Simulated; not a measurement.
**Response to strain in BeSe**

Consider BeSe in the zinc blende structure (space group F-43m, No. 216; a = 5.178 Å). Axes: x, y, z lie along the cube axes.

Strains are applied to the cell and any free atomic positions relax.

The values are results of PBE/PAW, scalar-relativistic without spin-orbit coupling, not measurements.

```tsv
case	band gap	smallest direct gap	volume per atom	gap character
base	2.67 eV	4.22 eV	17.35 Å³	–
uniaxial strain ε_zz = −3.00 %	2.37 eV	4.34 eV	16.83 Å³	indirect, Γ → M
uniaxial strain ε_zz = −2.50 %	2.42 eV	4.32 eV	16.92 Å³	indirect, Γ → M
uniaxial strain ε_zz = −2.00 %	2.47 eV	4.30 eV	17.00 Å³	indirect, Γ → M
uniaxial strain ε_zz = −1.00 %	2.57 eV	4.26 eV	17.18 Å³	indirect, Γ → M
uniaxial strain ε_zz = −0.50 %	2.62 eV	4.24 eV	17.26 Å³	indirect, Γ → M
uniaxial strain ε_zz = +0.50 %	2.66 eV	4.18 eV	17.44 Å³	indirect, Γ → X
uniaxial strain ε_zz = +1.50 %	2.65 eV	4.09 eV	17.61 Å³	indirect, Γ → X
uniaxial strain ε_zz = +2.00 %	2.64 eV	4.04 eV	17.70 Å³	indirect, Γ → X
uniaxial strain ε_zz = +3.00 %	2.62 eV	3.95 eV	17.87 Å³	indirect, Γ → X
```

No phonon test of stability was made. k-point labels follow each cell's own Brillouin zone.
